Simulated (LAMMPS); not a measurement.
MD of Co (hcp) at zero pressure, 900 atoms, as a liquid; each row is its own run.

Method: classical MD, pair style meam, file MoCoNiVFeAlCr_2nn.meam; code LAMMPS.

```
T (K)  viscosity (mPa s)
-----  -----------------
1240                8.81
1770                3.83
2480                2.06
```

Q: Fit an Arrhenius law, ln y = a + b / x, to these rows (x is the first column, y the second) and predict the run at x = 2300.

A: Least squares gives a = -0.71095 and b = 3592. The slope times kB gives an activation energy of 0.31 eV. At x = 2300 the fit predicts 2.34 mPa s. The run itself gave 1.87 ± 0.05 mPa s, so the fit is 25 % high. Not all of this is the Arrhenius law's fault: a liquid's viscosity should fall on heating, yet this run lies below the hotter one at 2480 K (2.06 ± 0.14 mPa s), which points to noise in single short runs. The row at 1240 K is itself uncertain by 1.2 mPa s.

Caution (row 1240): this liquid lies under the melting point of about 1620 K that MEAM MoCoNiVFeAlCr_2nn.meam gives, so it is undercooled.
